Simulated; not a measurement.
Take InHO2 (space group Pmn2_1, No. 31) as the base.

```
InHO2
1.0
    3.29180     0.00000     0.00000
    0.00000     4.56342     0.00000
    0.00000     0.00000     5.29418
In H O
2 2 4
Direct
  0.00000   0.73217   0.99958
  0.50000   0.26783   0.49958
  0.00000   0.79056   0.48331
  0.50000   0.20944   0.98331
  0.00000   0.52650   0.63432
  0.50000   0.47350   0.13432
  0.00000   0.97963   0.36479
  0.50000   0.02037   0.86479
```

Levels (PAW): PBEsol (420 eV, spin-orbit coupling left out); r2SCAN (500 eV, without spin-orbit coupling).

Its gap is 1.99 eV with PBEsol and 2.64 eV with r2SCAN.

Now apply this change: the cell is scaled by 1.0047 in all directions; the atoms relax in the strained cell.

With PBEsol the gap becomes 1.89 eV.

Q: If the r2SCAN correction stayed the same, what would the r2SCAN gap be, and what does the r2SCAN run give?

A: A rigid correction of +0.65 eV gives 2.54 eV. The r2SCAN run gives 2.54 eV, so the two effects roughly add.

Single points use the geometry relaxed with PBEsol. Stability against distortions was not tested.
